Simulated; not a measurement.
Consider a 32-atom cell of (Ga,In)(As,P) started in the zinc blende structure, site fractions Ga 0.312, In 0.688, As 0.188, P 0.812, short-range order -0.07 among the nearest mixed sites of the first mixed sublattice (0 is random, a negative value favours unlike neighbours), space group P1 at the end. Its start:

```
CELL_PARAMETERS angstrom
     -5.84230     5.83379     5.83589
      5.83279    -5.83635     5.82894
      5.83949     5.83354    -5.83845
ATOMIC_POSITIONS crystal
  In 0.00812 0.25176 0.74755
  In 0.00726 0.49173 0.49472
  In 0.99622 0.74652 0.25648
  In 0.26092 0.00413 0.75225
  In 0.98309 0.00801 0.99926
  Ga 0.24706 0.25318 0.50576
  Ga 0.24634 0.50629 0.25348
  Ga 0.50105 0.75238 0.75107
  In 0.26639 0.74838 0.00052
  In 0.49150 0.99027 0.49264
  In 0.50825 0.24753 0.25004
  In 0.73100 0.49707 0.74103
  In 0.50304 0.50314 0.99721
  In 0.73551 0.75096 0.49511
  Ga 0.75467 0.00282 0.24495
  Ga 0.75371 0.24476 0.01204
  P  0.25474 0.49763 0.01690
  P  0.26468 0.74833 0.74648
  P  0.24846 0.01443 0.50022
  P  0.51857 0.25493 0.00334
  As 0.25402 0.26393 0.26342
  P  0.47937 0.50311 0.73659
  P  0.48017 0.73609 0.50137
  P  0.72778 0.99543 0.99898
  P  0.52051 0.00045 0.25312
  As 0.74975 0.24714 0.76343
  P  0.75678 0.50409 0.49885
  As 0.00448 0.75286 0.00020
  P  0.74786 0.76509 0.24988
  P  0.00065 0.99785 0.74802
  P  0.99888 0.23317 0.48542
  P  0.99914 0.48654 0.23965
```

The mixing enthalpy is taken against the end members in the zinc blende type, relaxed in the same cell and mesh, weighted by the products of the site fractions.

The numbers are results of PBE (plane waves to 420 eV, PAW), not measurements. Spin–orbit coupling is left out; PBE gaps are too small against experiment. Its k-point mesh 3×3×3, Fermi–Dirac width 0.01 eV.

| end member | weight | volume per atom (Å³) | PBE gap (eV) |
|---|---|---|---|
| GaAs | 0.059 | 23.70 | 0.16 |
| GaP | 0.254 | 20.88 | 1.57 |
| InAs | 0.129 | 29.65 | 0.00 |
| InP | 0.559 | 26.46 | 0.44 |

Question: Predict the alloy's volume, bond lengths, mixing enthalpy and gap.

Answer: volume per atom: 25.12 Å³
In–P bonds (within 1.22 times the sum of covalent radii): 2.574 Å on average, from 2.545 to 2.608 (35)
Ga–P bonds (within 1.22 times the sum of covalent radii): 2.425 Å on average, from 2.375 to 2.477 (17)
As–In bonds (within 1.22 times the sum of covalent radii): 2.638 Å on average, from 2.619 to 2.669 (9)
As–Ga bonds (within 1.22 times the sum of covalent radii): 2.487 Å on average, from 2.485 to 2.491 (3)
mixing enthalpy per site of the first mixed sublattice: 40 meV
departure of the mean lattice parameter from Vegard's line: under 0.15 %, inside the noise of the relaxations
PBE gap over the mesh and listed points off it: 0.42 eV
